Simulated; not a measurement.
Starting structure for OH on the 1x1 (110) surface of 3C silicon carbide (cut with top plane C + Si), one in a 2x2 cell, started at the site 'hollow C-C-Si-Si'.

Host crystal: 3C silicon carbide, with a band gap (PBE, scalar-relativistic without spin-orbit coupling).

```xyz
50
Lattice="6.1943 0.0000 0.0000 0.0000 8.7600 0.0000 0.0000 0.0000 27.0000" Properties=species:S:1:pos:R:3 pbc="T T T"
C      0.0000     3.2273     9.6400
C      0.0000     7.6073     9.6400
C      3.0971     3.2273     9.6400
C      3.0971     7.6073     9.6400
Si     1.5486     2.3762     9.8826
Si     1.5486     6.7562     9.8826
Si     4.6457     2.3762     9.8826
Si     4.6457     6.7562     9.8826
C      1.5486     1.0384    11.1621
C      1.5486     5.4184    11.1621
C      4.6457     1.0384    11.1621
C      4.6457     5.4184    11.1621
Si     0.0000    -0.0299    11.1216
Si     0.0000     4.3501    11.1216
Si     3.0971    -0.0299    11.1216
Si     3.0971     4.3501    11.1216
C      0.0000     3.2647    12.7216
C      0.0000     7.6447    12.7216
C      3.0971     3.2647    12.7216
C      3.0971     7.6447    12.7216
Si     1.5486     2.1693    12.7410
Si     1.5486     6.5493    12.7410
Si     4.6457     2.1693    12.7410
Si     4.6457     6.5493    12.7410
C      1.5486     1.0745    14.2783
C      1.5486     5.4545    14.2783
C      4.6457     1.0745    14.2783
C      4.6457     5.4545    14.2783
Si     0.0000    -0.0209    14.2591
Si     0.0000     4.3591    14.2591
Si     3.0971    -0.0209    14.2591
Si     3.0971     4.3591    14.2591
C      0.0000     3.2281    15.8378
C      0.0000     7.6081    15.8378
C      3.0971     3.2281    15.8378
C      3.0971     7.6081    15.8378
Si     1.5486     2.1597    15.8784
Si     1.5486     6.5397    15.8784
Si     4.6457     2.1597    15.8784
Si     4.6457     6.5397    15.8784
C      1.5486     1.0368    17.3600
C      1.5486     5.4168    17.3600
C      4.6457     1.0368    17.3600
C      4.6457     5.4168    17.3600
Si     0.0000     0.1858    17.1174
Si     0.0000     4.5658    17.1174
Si     3.0971     0.1858    17.1174
Si     3.0971     4.5658    17.1174
O      0.0000     2.4615    18.1400
H      0.5500     2.4615    18.9400
```

Level of theory: PBE (plane waves to 420 eV, PAW).

Slab: 50 atoms, 7.7 Å thick at the start under the adsorbate (thin: gaps and levels are the slab's own); k 3x3x1, smearing 0.01 eV, dipole-corrected; 24 atoms held, the rest relaxed; no symmetry held; spin-polarised, no spin-orbit, no U, no dispersion correction. Held atoms (counted from 1): 1, 2, 3, 4, 5, 6, 7, 8, 9, 10, 11, 12, 13, 14, 15, 16, 17, 18, 19, 20, 21, 22, 23, 24.

Q: Which atoms move most when this structure relaxes, how far, and what energy is gained?

A: the energy falls by 3.64 eV. The run ends with a moment of 1.0 μB a cell. At the end it is bonded to Si. In PBE it is, or lies within 0.03 eV of, the lowest of the starts that converged. Moves over a fifth of the largest (Å, atoms counted from 1):

```json
[
 {"atom": "O49", "Δx": "-0.01", "Δy": "1.03", "Δz": "0.69"},
 {"atom": "Si46", "Δx": "0.05", "Δy": "-0.19", "Δz": "0.33"},
 {"atom": "H50", "Δx": "-0.09", "Δy": "0.17", "Δz": "-0.17"}
]
```

Path of the relaxation:

| step | E − E_final (eV) |
|---|---|
| 1 | 3.639 |
| 3 | 1.560 |
| 6 | 0.385 |
| 8 | 0.054 |
| 11 | 0.013 |
| 13 | 0.003 |
| 16 | 0.001 |
| 18 | 0.000 |
